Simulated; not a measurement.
For W (Fm-3m, No. 225, 1 atoms in the cell; start COD 1534935; another form than the element's usual one), PBEsol (plane waves, PAW) gives:

```
Item                      Result
------------------  ------------
lattice constant a       3.998 Å
bulk modulus B0          301 GPa
cohesive energy     8.68 eV/atom
```

Problem. What does r²SCAN (plane waves, PAW) give for the same quantities?

Solution. 
- lattice constant a: 4.018 Å (increases by 0.5 %)
- bulk modulus: 298 GPa (decreases by 1.0 %)
- cohesive energy: 7.41 eV/atom (decreases by 1.27 eV/atom)

Changes are worked out from the printed values.

Unless a cell is named, each level is at its own relaxed cell (PBEsol 15.98, r²SCAN 16.22 Å³/atom).

Levels without +SOC leave out spin–orbit coupling, which shifts energies and cells of such heavy elements.

Caveats: the bulk modulus is −V dP/dV from two relaxed cells at ±2 % in volume (PBEsol, r²SCAN); the relaxation could not lower the start's symmetry, so the cell can be a saddle point above a distorted one (PBEsol, r²SCAN). The program's density-functional and Hartree–Fock values are scalar-relativistic unless marked +SOC, with PAW data made under PBE.
